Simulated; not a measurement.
Base system: HgS in the zinc blende structure (space group F-43m, No. 216; a = 5.876 Å).

Modification: a hydrostatic pressure of 0.9 GPa.

Levels (PAW): PBEsol (420 eV, without spin-orbit coupling); r2SCAN (500 eV, scalar-relativistic without spin-orbit coupling).

The geometry is relaxed with PBEsol.

```
Quantity          Result
---------------  -------
PBEsol pressure  0.9 GPa
```

What does r2SCAN give at this geometry for the pressure?

The pressure grows by 1.8 GPa, from 0.9 GPa to 2.7 GPa.

Single points use the geometry relaxed with PBEsol. Their cutoffs differ, which shifts pressures a little. The mesh was chosen for an insulator and is coarse for the gapless case. Load acts through the strain it causes; cell and atoms are relaxed under it. No phonon test of stability was made. The final runs are not spin-polarised.
